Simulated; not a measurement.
One carrier is added to a cell of amorphous Hf$_{18}$O$_{34}$ (52 atoms, 9.27 g/cm³) and the atoms relax from each level's own neutral geometry, in a fixed cell and a uniform background without image correction, with the moment locked at 1 μB. Methods: PBE, scalar-relativistic without spin-orbit coupling; HSE06, scalar-relativistic without spin-orbit coupling. PBE ran on one k-point at (1/4, 1/4, 1/4), HSE06 on the zone centre alone. The energy gains can hold some annealing of the glass. The usual formal charges leave 4 electrons over, so the level spacing at the Fermi energy parts defect or band states and needn't be the band gap.

Preparation: random packing, a CHGNet melt and quench, and a DFT relaxation. O atoms were pushed apart under 1.9 Å during the dynamics, to hinder bonds among them. The hot cell started wider than the set density and was brought back towards it in steps. It is the lowest in DFT energy of 4 quenches. It is a model cell: composition and starting density were chosen by hand, and all elements were melted together. No dispersion term was used. Its density started from a set value of 9.27 and ended at 9.27 g/cm³. The quench (nominally 450 K/ps over its main leg) was far faster than any real one, so the model tends to hold more defects than a real film. A cell of this size samples the disorder only roughly. The volume was held where the preparation left it, at a PBE pressure of -0.9 GPa (tension). Stress components on the final sampling reach 3.1 GPa.

The hole is an electron taken from the levels in the gap that the leftover electrons fill, not from the oxygen valence band.

Hole at PBE: the carrier's level spreads over 11.1 atoms' worth, with weight 0.24 on its main atom, Hf with 7 neighbours, and relaxing gains 0.36 eV.

Task: What does HSE06 find?

Result: The carrier's level spreads over 14.8 atoms' worth, with weight 0.20 on its main atom, Hf with 7 neighbours, and relaxing gains 0.52 eV. HSE06 gives the wider spread here, though the two runs also differ in their k-point and starting geometry.
